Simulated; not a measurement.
A calculation on ZrTeSe (P4/nmm, No. 129; start mp-1120787) returned lattice constant a 4.319 Å, lattice parameter c 7.526 Å, bulk modulus 63.5 GPa, cohesive energy 4.92 eV/atom.

Which level of theory produced these numbers?
A. LDA
B. r²SCAN
C. PBE
D. PBEsol

D, PBEsol

The others give: r²SCAN 4.607 Å, 7.211 Å, 58.8 GPa, 4.33 eV/atom; PBE 4.600 Å, 7.247 Å, 57.3 GPa, 4.42 eV/atom; LDA 4.280 Å, 7.493 Å, 64.8 GPa, 5.46 eV/atom.

Unless a cell is named, each level is at its own relaxed cell (LDA 22.88, PBE 25.55, PBEsol 23.40, r²SCAN 25.50 Å³/atom). These cells have two shapes: LDA and PBEsol have a shorter a and a longer c than PBE and r²SCAN. They are probably two separate minima of the same symmetry, so the differences between the pairs aren't the usual shift between functionals within one structure.

Caveats: the bulk modulus is −V dP/dV from two relaxed cells at ±2 % in volume (r²SCAN, PBE, LDA, PBEsol); the relaxation could not lower the start's symmetry, so the cell can be a saddle point above a distorted one (r²SCAN, PBE, LDA, PBEsol). The program's density-functional and Hartree–Fock values are scalar-relativistic unless marked +SOC, with PAW data made under PBE.

A start named mp-… is a Materials Project structure, which can be a computed phase never made.
